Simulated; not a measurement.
Input and output of a relaxation of the atoms for CaMg₆V (P1, 8 atoms in the cell).

Method of the run: PBEsol, PAW files made with PBE (plane waves).

The change in words: atoms moved at random; scf.convergence.dr2_threshold: default (1e-07 eV) → 0.001 eV; relax: default → atoms; relax.f_tol: default → 0.03 eV/Å. Reference geometry:
```xyz
8
Lattice="5.2239 0.0000 0.0000 0.0000 3.2615 5.5954 0.0000 -3.2615 5.5954" Properties=species:S:1:pos:R:3 pbc="T T T"
Ca     2.5983     0.0242     9.3546
Mg     2.5890     1.6234     6.4704
Mg     2.5483    -1.6119     6.5131
Mg    -0.0244     1.5583     4.6837
Mg     0.1314    -1.5327     4.6224
Mg    -0.0100    -0.0505     7.3698
Mg    -0.0578    -0.0257     1.9095
V      2.6731     0.0149     3.8398
```
Moments meant for the start (each program seeds them in its own way; μB, in the order of the atoms Ca Mg Mg Mg Mg Mg Mg V): 0.0 0.0 0.0 0.0 0.0 0.0 0.0 2.0.

Reference input (self-consistent single point, DFT, PBEsol, plane waves, PAW files made with PBE): basis.ecutwfc = 420 eV; kpoints.mp_grid.grid = 4 3 3; kpoints.mp_grid.shift = 0.5 0.5 0.5; hamiltonian.xc = pbesol; hamiltonian.pseudopotentials = {kind: paw} (the program's default PAW files); magnetization.spin_polarized = true; scf.occupations.method = methfessel_paxton; scf.occupations.width = 0.272 eV. This run's input differs from it in these lines:

Input:
```diff
@@ -6,10 +6,10 @@
   atoms:
-    - { symbol: Ca, position: [0.49737600, 0.83963100, 0.83220900] }
-    - { symbol: Mg, position: [0.49561300, 0.82706300, 0.32931300] }
-    - { symbol: Mg, position: [0.48780800, 0.33488400, 0.82911700] }
-    - { symbol: Mg, position: [-0.00467000, 0.65742800, 0.17962900] }
-    - { symbol: Mg, position: [0.02516300, 0.17808800, 0.64802300] }
-    - { symbol: Mg, position: [-0.00191300, 0.65081600, 0.66630800] }
-    - { symbol: Mg, position: [-0.01107100, 0.16668700, 0.17458200] }
-    - { symbol: V, position: [0.51169400, 0.34541200, 0.34082900], spin: 2.0 }
+    - { symbol: Ca, position: [0.49697800, 0.83832700, 0.83664500] }
+    - { symbol: Mg, position: [0.49400500, 0.82784900, 0.33500000] }
+    - { symbol: Mg, position: [0.48551600, 0.32970200, 0.82761600] }
+    - { symbol: Mg, position: [-0.00481400, 0.65903200, 0.17350000] }
+    - { symbol: Mg, position: [0.02302600, 0.18473900, 0.64642200] }
+    - { symbol: Mg, position: [-0.00047200, 0.65073900, 0.66646800] }
+    - { symbol: Mg, position: [-0.00854900, 0.16260600, 0.17454800] }
+    - { symbol: V, position: [0.51431000, 0.34701600, 0.33981000], spin: 2.0 }
 basis:
@@ -31,2 +31,6 @@
     width: 0.272 eV
+  convergence:
+    dr2_threshold: 1.0e-03 eV
+relax:
+  f_tol: 0.03
 output:
```

The program printed (abridged):

```
   [... SCF lines of the steps left out ...]
relax step   1: F+E_penalty+E_count = -16149.50868961 eV  Δ(F+E_penalty+E_count) = +0.000e0 eV  max|allowed force component| = 3.942e-1 eV/Å  Δτ_max = 0.0000 Å  (13 SCF iters, accepted)
relax step   2: F+E_penalty+E_count = -16149.57737326 eV  Δ(F+E_penalty+E_count) = -6.868e-2 eV  max|allowed force component| = 1.510e-1 eV/Å  Δτ_max = 0.1017 Å  (6 SCF iters, accepted)
relax step   3: F+E_penalty+E_count = -16149.58710387 eV  Δ(F+E_penalty+E_count) = -9.731e-3 eV  max|allowed force component| = 1.034e-2 eV/Å  Δτ_max = 0.0529 Å  (5 SCF iters, accepted)
solved again in the potential of the output density, not every published eigenvalue holds within its bar …
the relaxation's final electronic state is not compared with the one that a single-point calculation of its input finds at the relaxed geometry …
Stability not checked (fill_not_monotonic)
Magnetization: 3.7018 μB (43.3509 up, 39.6491 down)
   [... lines left out ...]
Absolute magnetization: 4.2241 μB (∫|ρ↑−ρ↓|, with the PAW one-centre terms)
Free energy (F): -16149.587104 eV
Fermi energy:    6.172222 eV
   [... lines left out ...]
    - { symbol: Mg, position: [0.00024528495220724466, 0.18160275749105506, 0.6456921006046256] }
    - { symbol: Mg, position: [-0.00011939497398762779, 0.6610233500848659, 0.6615259152563837] }
    - { symbol: Mg, position: [-0.00029572294725538985, 0.17262268227443023, 0.17320743328126148] }
    - { symbol: V, position: [0.5001549101705814, 0.33646677358033267, 0.33606604536600543] }
```

The run converged. 

Summary of the result:
* **Free energy E − TS (on the zero of these files)**: -16149.5871 eV
* **Fermi level (on the code's own zero)**: 6.17 eV
* **Pressure**: -0.94 GPa
* **Largest force (vector length)**: 0.012 eV/Å
* **Size of the cell's spin moment**: 3.70 μB
* **Relaxation steps**: 3

The starting cell comes from a database of computed structures (which also holds hypothetical and non-ambient phases and stackings), without a prior relaxation at this level. Its atoms were displaced at random from the sites of space group no. 38. For this run, on top of that: atoms moved at random. With one magnetic atom in the cell only a parallel order is possible. The program's pressure includes its estimate of the finite-basis (Pulay) stress.

Cost on one core of a shared machine: roughly 50 s.
